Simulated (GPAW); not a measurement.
GPAW is run on KMg₆Nb (Amm2, 8 atoms in the cell), and the run fails. The aim is a self-consistent single point with DFT PBEsol, plane waves, GPAW PAW datasets PBEsol (made by gpaw-setup).

Cell that was meant: a = 4.5805 Å, b = 6.5571 Å, c = 6.5571 Å, α = 89.54°, β = 90.00°, γ = 90.00°.

Part of the input:

```python
                                [0.500000, 0.376070, 0.376070]],
              pbc=True)

calc = GPAW(mode={'name': 'pw', 'ecut': 20},
            xc='PBEsol',
            kpts=(6, 4, 4),
            occupations={'name': 'marzari-vanderbilt', 'width': 0.2},
```

Output (repeated stretches shortened):

```
Input parameters:
  convergence: {density: 1e-05,
                energy: 1e-05}
  kpts: [6 4 4]
  maxiter: 100
  mode: {ecut: 20,
         name: pw}
  nbands: -16
  occupations: {name: marzari-vanderbilt,
                width: 0.2}
  symmetry: {symmorphic: False,
             tolerance: 0.0005}
  xc: PBEsol

species:
  K:
    name: Potassium
    Z: 19.0
   [... lines left out ...]
  Pulay-stress correction: 0.000000 eV/Ang^3 (de/decut=0.000000)

Occupation numbers: Marzari-Vanderbilt:
  width: 0.2000  # eV

Eigensolver

Densities:
  Coarse grid: 5*7*7 grid
  Fine grid: 10*14*14 grid
  Total Charge: 0.000000

Density mixing:
  Method: separate
  Backend: pulay
  Linear mixing parameter: 0.05
  old densities: 5
  Damping of long wavelength oscillations: 50

Hamiltonian:
  XC and Coulomb potentials evaluated on a 10*14*14 grid
  External potential:
    NoExternalPotential

XC parameters: PBEsol with 2 nearest neighbor stencil

Number of atoms: 8
Number of atomic orbitals: 66
Number of bands in calculation: 57
Number of valence electrons: 82
Bands to converge: occupied

Density initialized from atomic densities
  57 bands from LCAO basis set

Atomic positions and initial magnetic moments

Positions:
   0 K      2.290270    0.000000    8.098964    ( 0.0000,  0.0000,  0.0000)
   1 Mg     2.290270   -2.358053    5.826949    ( 0.0000,  0.0000,  0.0000)
   2 Mg     2.290270    2.358053    5.826949    ( 0.0000,  0.0000,  0.0000)
   3 Mg     0.000000   -2.022600    3.505033    ( 0.0000,  0.0000,  0.0000)
   4 Mg     0.000000    2.022600    3.505033    ( 0.0000,  0.0000,  0.0000)
   5 Mg     0.000000   -0.000000    5.543366    ( 0.0000,  0.0000,  0.0000)
   6 Mg     0.000000    0.000000    1.432531    ( 0.0000,  0.0000,  0.0000)
   7 Nb     2.290270   -0.000000    3.501215    ( 0.0000,  0.0000,  0.0000)

Unit cell:
           periodic     x           y           z      points  spacing
  1. axis:    yes    4.580540    0.000000    0.000000     5     0.9161
  2. axis:    yes    0.000000    4.618020    4.655005     7     0.9367
  3. axis:    yes    0.000000   -4.618020    4.655005     7     0.9367

  Lengths:   4.580540   6.557071   6.557071
  Angles:   89.542960  90.000000  90.000000

Effective grid spacing dv^(1/3) = 0.9298

Traceback (most recent call last):
   [... frames left out ...]
numpy.linalg.LinAlgError: Internal potrf return info = [40] for slices [0].
```

Problem. Read the log: what does the program object to, and what is the fix?

Solution. The program fails at the Cholesky factorisation (potrf) of the bands' overlap matrix. The cause is the plane-wave cutoff: `ecut` is read in eV, and 20 is a number of the size usual in hartree. At 20 eV there are only some 43 plane waves for 57 bands, so the bands can't be linearly independent. To fix it, give a cutoff in eV that is high enough for these datasets. The program stopped with an error.

The sound input it was made from differs as follows (other fixes are possible):
```diff
-calc = GPAW(mode={'name': 'pw', 'ecut': 20},
+calc = GPAW(mode={'name': 'pw', 'ecut': 800},
```

With that input, the run converged in 21 iterations: free energy E − TS (from the program's reference atoms) -20.9130 eV; Fermi level (on the code's own zero) 3.70 eV; pressure -1.18 GPa; largest force (vector length) 0.056 eV/Å (DFT PBEsol, plane waves, GPAW PAW datasets PBEsol (made by gpaw-setup)).

On the sound input: the starting cell comes from a database of computed structures (which also holds hypothetical and non-ambient phases and stackings), without a prior relaxation at this level. Spin polarisation is off.
